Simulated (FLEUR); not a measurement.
FLEUR run on K2S (Fm-3m, 3 atoms in the cell): self-consistent single point.

Method: PBEsol, all-electron FLAPW (FLEUR), scalar-relativistic valence in FLEUR.

```
K2S
1.0
    0.00000     3.73649     3.73649
    3.73649     0.00000     3.73649
    3.73649     3.73649     0.00000
K S
2 1
Cartesian
  1.86825   1.86825   1.86825
  5.60474   5.60474   5.60474
  0.00000   0.00000   0.00000
```

Reference input (self-consistent single point, DFT, PBE, all-electron FLAPW (FLEUR), scalar-relativistic valence): Kmax = 3.8 1/bohr; GmaxXC = 15.2 1/bohr; xcFunctional = pbe; jspins = 1; l_soc = F; mode = hist; fermiSmearingEnergy = 0.00183747 Htr; mesh (inpgen div1-3) = 6 6 6; inpgen gamma flag = true; Gmax = 15.2 1/bohr; numbands = 0; maxIterBroyd = 40. This run's input differs from it in these lines:

```diff
@@ -15,2 +15,3 @@
 &comp jspins=1 /
+&exco xctyp='PBEs' /
 &kpt div1=6 div2=6 div3=6 gamma=t /
@@ -27,3 +28,3 @@
       <coreElectrons ctail="T" frcor="F" kcrel="0" coretail_lmax="0"/>
-      <xcFunctional name="pbe" relativisticCorrections="F"/>
+      <xcFunctional name="PBEs" relativisticCorrections="F"/>
       <magnetism jspins="1"/>
```

Log, with long lists cut:

```
 Iteration:     1   Distance:       5.98306310 me/bohr^3
 Iteration:     2   Distance:       5.16192439 me/bohr^3
 Iteration:     3   Distance:       2.01604172 me/bohr^3
 Iteration:     4   Distance:       2.42499425 me/bohr^3
 Iteration:     5   Distance:       0.52149530 me/bohr^3
   [... 6 lines left out ...]
 Iteration:    12   Distance:       0.00018855 me/bohr^3
 Iteration:    13   Distance:       0.00030819 me/bohr^3
 Iteration:    14   Distance:       0.00007069 me/bohr^3
 Iteration:    15   Distance:       0.00000541 me/bohr^3
 Run finished successfully
 Stop message:
   Structural relaxation: Done

[file out, last iteration]
             iter=     16
[...]
          total density-effective poten   -2.5301195793E+03
          total charge density-energy d   -9.0292466658E+01
 Updated energy parameters for spin:           1
[...]
 fermi energy and band-weighting factors:
    0.312801    0.312801    0.342691

[...]
FERMIE:
          first approx. to ef    (T=0)  :   0.042560 htr   (energy of the highest occ. eigenvalue)
          number of occ. states  (T=0)  :        192
          first approx. to seigv (T=0)  :  -9.571417 htr
          sum of weights of occ. states :  12.000000
          sum of semicore charge        :   0.000000 e
FERHIS:  Fermi-Energy by histogram:
          bandgap                     :   0.082106 htr
   [... lines left out ...]
          charge neutrality (T=0)     :   0.000000    (zero if the highest occ. eigenvalue is "entirely" occupied)
 Direct bandgap for spin            1 :    8.8522123041415490E-002  Htr
 ---->    free energy=                     -1601.3411473759 htr
   [... lines left out ...]
      extrapolation for T->0
 ---->    total electron energy=           -1601.3411473759 htr
 ***** TOTAL FORCES ON ATOMS *****
 TOTAL FORCE FOR ATOM TYPE=  1  X=  3.530   Y=  3.530   Z=  3.530
                       FX_TOT= 0.000000 FY_TOT= 0.000000 FZ_TOT= 0.000000
 TOTAL FORCE FOR ATOM TYPE=  2  X=  0.000   Y=  0.000   Z=  0.000
                       FX_TOT= 0.000000 FY_TOT= 0.000000 FZ_TOT= 0.000000
 Structural relaxation: Done
```

The run converged in 15 iterations. FLEUR gives forces in its relaxation mode, with a further iteration, so its stop message speaks of a relaxation. Against the reference run the gap on the mesh goes from 2.331 to 2.234 eV.

The starting cell has typed, rounded lattice constants, without a prior relaxation at this level. Its lattice was rescaled by a random factor within 2.5 % of one. Values depend on the basis (sphere radii, cutoffs, local orbitals), which need not be converged.

Cost on one core of a shared machine: roughly 40 s.
